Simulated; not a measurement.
# Element substitutions in WS2

Consider WS2 in the 2H-MoS2 type structure (space group P6_3/mmc, No. 194; a = 3.1703 Å, c = 12.4930 Å; layered, stacked along the Cartesian z axis).

Each row replaces one element on all its sites; cell and atoms are relaxed.

The values are results of an electronic-structure code, r2SCAN+rVV10, PAW, cutoff 500 eV, no SOC, earlier PAW set, not measurements.

| case | c/a ratio | density | shortest interatomic distance |
|---|---|---|---|
| base | 3.941 | 7.57 g/cm³ | 2.407 Å |
| S → C | 2.837 | 8.16 g/cm³ | 1.697 Å |
| W → I | 3.457 | 4.66 g/cm³ | 2.518 Å |
| S → P | 4.055 | 8.07 g/cm³ | 2.461 Å |

Whether these cells are dynamically stable was not tested. As relaxed here, WC2, S2I and WP2 are hypothetical phases, not in the database extracts checked. All final runs are without spin polarisation. The shortest distance is metal–ligand in WS2 (W–S) and WP2 (W–P), but C–C in WC2 and S–S in S2I, so the column doesn't follow one kind of bond. WC2 changed shape markedly on relaxing and may have left the parent's structure type. S2I has left it: its sulfur atoms bond to each other across the former gap between layers, and the I–S distance is 3.135 Å. WP2 has a high density of states at the Fermi level and may be magnetic at this level.
